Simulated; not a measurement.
## CdSnN2 (model structure, started from the beta NaFeO2 type, Pna2₁, No. 33, 16 atoms in the cell): smallest direct gap on the k points sampled by level of theory

No measured value is used here.

```tsv
level (code)	value (eV)
LDA	0.04
PBE+SOC	0.04
PBEsol+SOC	0.04
HSE06	0.82
```

Computed values are for a static lattice. Levels without +SOC have no spin–orbit coupling; where heavier elements are present it shifts gaps, mostly down, and can invert bands.  The values of 0.04 eV are the smallest direct gaps found on a 10×8×10 mesh; they don't show a true gap, since bands may still touch or cross between the sampled points. HSE06 was run on a coarser 4×4×6 mesh, and a hybrid on a coarse mesh can open a false gap where the semilocal levels have almost none. Values are at the PBEsol cell. Cutoffs and k meshes differ between the levels. The program's density-functional and Hartree–Fock values are scalar-relativistic unless marked +SOC, with PAW data made under PBE.

A model structure was made by putting elements into a prototype or built by hand; it is no filed structure, need not be a known phase, and can be a saddle point held by its symmetry.

The program is a code for electronic structure.
